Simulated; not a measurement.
Starting structure for HCl on the (110) surface of silicon (H on every dangling bond; a constructed slab, bottom: 2 Si), one in a cell of 42 Å², started at the site 'top H'.

```xyz
34
Lattice="7.7357 0.0000 0.0000 0.0000 5.4700 0.0000 0.0000 0.0000 31.5000" Properties=species:S:1:pos:R:3 pbc="T T T"
Si     1.9680     2.7230    10.9404
Si     5.8359     2.7230    10.9404
Si     0.0340     1.3830    10.9401
Si     3.9019     1.3830    10.9401
Si     0.0370     0.0007    12.8532
Si     3.9049     0.0007    12.8532
Si     1.9709     4.1051    12.8537
Si     5.8388     4.1051    12.8537
Si     1.9727     2.7362    14.7843
Si     5.8405     2.7362    14.7843
Si     0.0387     1.3697    14.7839
Si     3.9066     1.3697    14.7839
Si     0.0387     0.0012    16.7157
Si     3.9066     0.0012    16.7157
Si     1.9727     4.1047    16.7162
Si     5.8406     4.1047    16.7162
Si     1.9709     2.7357    18.6468
Si     5.8388     2.7357    18.6468
Si     0.0370     1.3701    18.6463
Si     3.9048     1.3701    18.6463
Si     0.0341    -0.0120    20.5596
Si     3.9020    -0.0120    20.5596
Si     1.9680     4.1180    20.5599
Si     5.8359     4.1180    20.5599
H      1.9693     3.5883     9.7119
H      5.8372     3.5883     9.7119
H      0.0350     0.5183     9.7111
H      3.9029     0.5183     9.7111
H      0.0354     0.8533    21.7881
H      3.9032     0.8533    21.7881
H      1.9689     3.2533    21.7889
H      5.8368     3.2533    21.7889
Cl     0.0354     0.8533    23.8489
H      1.2854     0.8533    23.5489
```

These are PBE with D3(BJ) dispersion (plane waves to 420 eV, PAW) values and carry that method's errors.

Set-up: 34 atoms, 12.1 Å thick at the start with caps and adatoms under the adsorbate (thin: gaps and levels are the slab's own); mesh 3x4x1; 0.01 eV smearing; dipole correction on; 16 atoms held, the rest relaxed; no symmetry held; no spin, no spin-orbit, no U. Held atoms (counted from 1): 1, 2, 3, 4, 5, 6, 7, 8, 9, 10, 11, 12, 25, 26, 27, 28.

Question: Which atoms move most when this structure relaxes, how far, and what energy is gained?

Answer: the energy falls by 0.45 eV. At the end no host atom lies within bonding distance. In D3-corrected PBE it is, or lies within 0.03 eV of, the lowest of the starts that converged. Moves over a fifth of the largest (Å, atoms counted from 1):

```
atom     Δx    Δy     Δz
----  -----  ----  -----
Cl33   1.83  0.27   0.23
H34   -0.23  0.11  -0.48
```

Path of the relaxation:

```tsv
step	E − E_final (eV)	largest force component (eV/Å)
1	0.447	1.275
6	0.075	0.030
10	0.059	0.036
15	0.045	0.242
20	0.022	0.074
26	0.013	0.035
30	0.002	0.104
35	0.000	0.004
```
